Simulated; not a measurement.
An input (r2SCAN, PAW, cutoff 500 eV, no SOC):

Input:
```yaml
crystal:
  lattice:
    - [0, 3.0636075703, 3.0917424264]
    - [3.0917424264, 0, 3.0917424264]
    - [3.0917424264, 3.0636075703, 0]
  atoms:
    - { symbol: Se, position: [0.25, 0.25, 0.25] }
    - { symbol: Hg, position: [0, 0, 0] }
basis: { ecutwfc: 500, ecutrho_ratio: 4, xc_grid: 4, fft_grid_basis: typed }
kpoints: { mp_grid: { grid: [9, 9, 9] } }
hamiltonian:
  xc: r2scan
  dispersion: none
  pseudopotentials: { kind: paw }
scf: { occupations: { method: fermi_dirac, width: 0.05 }, convergence: { dr2_threshold: 0.0000000002 } }
relax: { f_tol: 0.005, max_steps: 50 }
output: { forces: true, stress: true }
checkpoint: { write: state.ck, write_every: 1000 }
```

### Question
Which symmetry and how many k-points will the program report, and about how many plane waves at Γ?

### Answer
Space group I-4m2 (ITA 119) with 8 operations, k-points 75 of 729, and 1459 plane waves at Γ.

### Question
And the final pressure?

### Answer
0.46 GPa (compression positive).

The cells carry an imposed strain or load. No phonon test of stability was made. The final runs are not spin-polarised. The cell was made from HgSe in the zinc blende structure (space group F-43m, No. 216) by this change: uniaxial strain ε_yy = −0.91 %.
